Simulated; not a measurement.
**Rh$_{2}$Ge (space group Pnma, No. 62)**

```
Rh2Ge
1.0
    5.51519     0.00000     0.00000
    0.00000     4.05243     0.00000
    0.00000     0.00000     7.65291
Ge Rh
4 8
Direct
  0.78735   0.75000   0.10401
  0.21265   0.25000   0.89599
  0.71265   0.25000   0.60401
  0.28735   0.75000   0.39599
  0.47065   0.75000   0.70506
  0.52935   0.25000   0.29494
  0.02935   0.25000   0.20506
  0.97065   0.75000   0.79494
  0.33737   0.75000   0.06973
  0.66263   0.25000   0.93027
  0.16263   0.25000   0.56973
  0.83737   0.75000   0.43027
```

All numbers come from PBE, PAW, 420 eV (spin-orbit coupling left out), earlier PAW set. Settings: 7×9×5 k-points, 0.05 eV Fermi–Dirac smearing.

The volume per atom comes out as 14.25 Å³, the density is 10.81 g/cm³ and the band gap is zero. The total energy is -5700.740 eV/atom (σ→0; compares only within this code and set-up).

Whether these cells are dynamically stable was not tested. All final runs are without spin polarisation. The zero or small gap of Rh2Ge can change with the level of theory.
